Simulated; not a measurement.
# One system, several functionals: BP (zinc blende), {110} plane, cut in the gap of 1.61 Å between BP and BP layers, slip along <001>

Plane waves (420 eV; r2SCAN 500 eV), PAW. Every level runs on PBE's geometry and lattice, references too; where a level's own lattice differs, its energies carry a bias. One fault in a tilted cell, atoms relaxed along the normal alone, height held. The relaxation kept the symmetry of its start, so a lower minimum of less symmetry isn't excluded. Γ-centred 6×8×2 mesh, Fermi-Dirac smearing of 0.05 eV. No spin-orbit coupling.

```
level   highest fault energy of the shifts 1/6, 1/3, 1/2 and 2/3 (J/m²)  pressure of the bulk reference at PBE's lattice (GPa)  cost of a single point against PBEsol's (rough)
------  ---------------------------------------------------------------  -----------------------------------------------------  -----------------------------------------------
LDA                                                                   ?                                                      ?                                              1.0
PBEsol                                                             6.00                                                   -3.1                                                1
PBE                                                                6.15                                                    0.0                                      like PBEsol
r2SCAN                                                                ?                                                   -1.3                                                2
```

Task: Complete the blanks.

Result: 
- LDA, highest fault energy of the shifts 1/6, 1/3, 1/2 and 2/3 (J/m²): 5.92
- LDA, pressure of the bulk reference at PBE's lattice (GPa): -6.3
- r2SCAN, highest fault energy of the shifts 1/6, 1/3, 1/2 and 2/3 (J/m²): 6.56
